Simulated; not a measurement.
PBE against r2SCAN: InSb, biaxial strain −2.14 %, plane normal [001], relaxed out of plane

Base system: InSb in the wurtzite structure (space group P6_3mc, No. 186; a = 4.680 Å, c = 7.700 Å; a cell from a computed database, its experimental status unchecked). Axes: x lies along a and z along c of the hexagonal cell.

(Cell as relaxed with PBE.)

Levels (PAW, earlier PAW set): PBE (420 eV, spin-orbit coupling left out); r2SCAN (500 eV, no spin-orbit coupling).

Each level relaxes its own structure.

| base | PBE | r2SCAN |
|---|---|---|
| volume per atom | 36.51 Å³ | 35.24 Å³ |
| lattice parameter a | 4.680 Å | 4.624 Å |

One thing is altered: compressive biaxial strain of 2.14 % in the plane normal to [001], as in epitaxy on a mismatched substrate; the out-of-plane cell vector and the atoms relax.

| quantity | PBE | r2SCAN |
|---|---|---|
| volume per atom | 35.35 Å³ | … |
| pressure (mean of the normal stresses, compression positive) | 1.3 GPa | … |

Question: Predict the r2SCAN column.

Answer: 
- volume per atom, r2SCAN: 34.13 Å³
- pressure (mean of the normal stresses, compression positive), r2SCAN: 1.5 GPa

PBE's volume per atom lies 1.22 Å³ above r2SCAN's (3.6 %); PBE's pressure lies 0.2 GPa below r2SCAN's. Neither level is exact; r2SCAN is the comparison here, not a measurement.

Stability against distortions was not tested. The base started in Cmc2_1 and relaxed to P6_3mc at this level. The final runs are not spin-polarised. This is not the structure that InSb has at room temperature and ambient pressure.
